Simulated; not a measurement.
Base system: Bi₂Se₃ in the Bi2Te3 type structure (space group R-3m, No. 166; a = 4.145 Å, c = 29.266 Å (hexagonal axes)).

Level of theory: r2SCAN+rVV10 (PAW; 500 eV plane waves; spin-orbit coupling left out).

Base values:

| Quantity | Result |
|---|---|
| Valence-band top at Γ | 0.00, -1.23, -1.23 eV |
| Electron mass | 0.45 mₑ along c, 0.11 mₑ across (at Γ) |
| Shortest interatomic distance | 2.853 Å |
| Hole mass | 0.38 mₑ along c, 0.24 mₑ across (at Γ) |

The change: every Se is replaced by Te; the structure is relaxed again.

Predict the new valence-band top at Γ, electron mass, shortest interatomic distance and hole mass.

The valence-band top at Γ (three highest levels, from the VBM) changes from 0.00, -1.23, -1.23 eV to 0.00, -0.85, -0.85 eV; the electron mass goes from 0.45 mₑ along c, 0.11 mₑ across (at Γ) to 0.43 mₑ along c, 0.090 mₑ across (at Γ); the shortest interatomic distance increases by 0.208 Å, from 2.853 Å to 3.061 Å; the hole mass changes from 0.38 mₑ along c, 0.24 mₑ across (at Γ) to 0.43 mₑ along c, 0.12 mₑ across (at Γ).

Spin-orbit coupling, left out here, inverts the band edges at Γ in both compounds (they are topological insulators), so these levels and masses describe the scalar-relativistic bands and not the real materials' band edges. The levels and masses belong to the bands next to the band gap. Effective masses come from finite differences of ±0.01 Å⁻¹. Stability against distortions was not tested.
